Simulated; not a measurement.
Partial pair distribution functions of a relaxed model of amorphous B$_{32}$N$_{32}$C$_{4}$, broadened by 0.06 Å; density 2.01 g/cm³. Calculation: PBE, scalar-relativistic without spin-orbit coupling (plane waves to 420 eV, PAW).

It comes from a melt-quench run on a machine-learned potential (CHGNet), relaxed afterwards by DFT. N atoms were pushed apart under 1.9 Å during the dynamics, to hinder bonds among them. The hot cell started wider than the set density and was brought back towards it in steps. It is the lowest in DFT energy of 2 quenches. It is a model cell: composition and starting density were chosen by hand, and all elements were melted together. No dispersion term was used. Its density started from a set value of 2.01 and ended at 2.01 g/cm³. Cooling (nominally 580 K/ps over its main leg) ran many orders faster than in experiment, which tends to leave more defects and strain. One small periodic cell is one sample of the glass; other quenches scatter about these values. The volume was held where the preparation left it, at a PBE pressure of -2.3 GPa (tension). Stress components on the final sampling reach 2.8 GPa. On a 2×2×2 Γ-centred mesh force components of up to 0.19 eV/Å stay, since the relaxation ran on the zone centre alone.

```tsv
r (Å)	g B-N	g B-C	g B-B	g N-N
1.15	0.00	0.00	0.00	0.00
1.25	0.23	0.00	0.00	0.00
1.35	3.71	0.01	0.00	0.00
1.45	12.07	0.47	0.00	0.00
1.55	6.25	3.43	0.00	0.00
1.65	0.74	2.70	0.01	0.00
1.75	0.06	0.23	0.24	0.00
1.85	0.00	0.00	0.42	0.00
1.95	0.00	0.00	0.41	0.00
2.05	0.00	0.03	0.43	0.01
2.15	0.00	0.70	0.54	0.32
2.25	0.00	1.83	0.81	0.65
2.35	0.00	1.83	1.43	0.63
2.45	0.01	1.23	2.49	2.80
2.55	0.11	0.60	3.18	4.70
2.65	0.31	0.08	2.63	3.53
2.75	0.57	0.19	1.70	1.33
2.85	0.90	0.81	0.77	0.20
2.95	0.93	1.13	0.29	0.23
3.05	0.86	0.88	0.17	0.40
3.15	0.94	0.60	0.20	0.46
3.25	0.94	1.39	0.32	0.40
3.35	1.15	1.14	0.26	0.54
3.45	1.34	0.38	0.42	0.53
3.55	1.44	0.43	0.55	0.59
3.65	1.55	0.55	0.57	0.69
3.75	1.50	0.77	1.01	0.71
3.85	1.60	1.58	1.17	0.81
3.95	1.40	1.88	0.94	1.05
4.05	1.13	1.54	1.11	1.04
4.15	0.76	1.49	1.23	0.93
4.25	0.68	1.19	1.28	1.30
4.35	0.69	0.84	1.23	1.33
4.45	0.91	1.27	1.33	1.16
```

Within 1.80 Å each B has 2.88 N neighbours on average.
